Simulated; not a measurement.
Adsorption energy and surface dipole of H on the 1x1 (111) surface of fcc Cu, one in a 2x2 cell, started at the site 'hollow Cu-Cu-Cu over Cu at depth 2.1 Å', worked from the runs' numbers; total energies count from the potentials' own zero.

Calculation: PBE (plane waves to 420 eV, PAW).

Set-up: 17 atoms, 6.2 Å thick at the start under the adsorbate (thin: gaps and levels are the slab's own); mesh 6x6x1; 0.1 eV smearing; dipole correction on; 8 atoms held, the rest relaxed; symmetry of the start imposed; no spin, no spin-orbit, no U, no dispersion correction. At the end it is bonded to 3 Cu. In PBE it is, or lies within 0.03 eV of, the lowest of the starts that converged.

| quantity | value |
|---|---|
| slab with the adsorbate | -106015.041 eV |
| clean slab, same cell and mesh | -105999.042 eV |
| reference, ½ H2(g) | -15.872 eV |
| area of the cell | 22.82 Å² |
| change of the step from the bottom to the top vacuum level | -0.018 eV |

Problem. What is the adsorption energy against this reference?

Solution. E(slab + adsorbate) − E(slab) − E(reference) = -0.13 eV, so in this state the adsorbate is more stable than in the reference, at a coverage of 4.38 a nm².
